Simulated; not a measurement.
**Point defects in Ge**

Start from an 8-atom supercell of Ge in the diamond structure (space group Fd-3m, No. 227; a = 5.762 Å) at its relaxed geometry.

One neutral defect a cell, atoms relaxed at fixed cell.

Calculations: PBE (PAW; 420 eV plane waves; no spin-orbit coupling), earlier PAW set.

| case | largest displacement of a host atom from its site in the perfect cell | pressure |
|---|---|---|
| perfect supercell | – | 0.0 GPa |
| Ni on a Ge site | ___ | ___ |
| Li interstitial (started 2.50 Å from the nearest host atom) | ___ | 4.1 GPa |
| Ge vacancy | 0.69 Å | ___ |
| Sn on a Ge site | 0.09 Å | 3.9 GPa |
| Ge interstitial (started 2.35 Å from the nearest host atom), symmetric start | 0.07 Å | 9.9 GPa |

Some entries are withheld; estimate them.


- Ni on a Ge site, largest displacement of a host atom from its site in the perfect cell: 0.12 Å
- Ni on a Ge site, pressure: -3.0 GPa
- Li interstitial (started 2.50 Å from the nearest host atom), largest displacement of a host atom from its site in the perfect cell: 0.06 Å
- Ge vacancy, pressure: -0.8 GPa

The magnetic state is the one reached from the starting moments; the real material's order can differ, and small cells can't hold many antiferromagnetic ones. The cell is small, so the values are those of an ordered compound at a high defect concentration; dilute-limit values will differ. Defects with a symmetric start kept the site's symmetry and may sit on a saddle; the others started slightly shaken. Seeded moments were not kept for Ni on a Ge site. Spin-polarised in the final run: Ni on a Ge site; the other runs are not.
